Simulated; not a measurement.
## A constructed model of the (100) surface of silicon, top plane replaced by In dimers, 2x1 (bottom of the slab: dihydride, held)

The numbers are results of PBE (plane waves to 420 eV, PAW), not measurements.

Set-up: 20 atoms, 11.1 Å thick at the start with caps and adatoms (thin: gaps and levels are the slab's own); mesh 4x7x1; 0.025 eV smearing; dipole correction on; 8 atoms held, the rest relaxed; symmetry of the start imposed; no spin (no spin-polarised run to compare, though such a face may carry moments), no spin-orbit, no U. The slab shows no gap on its mesh. It is one candidate, not shown to be the stable structure of the face.

| Item | Value |
|---|---|
| work function of the top face | 4.51 eV |
| energy released by relaxation | 0.78 eV |
| cost | very roughly 8 core-minutes |
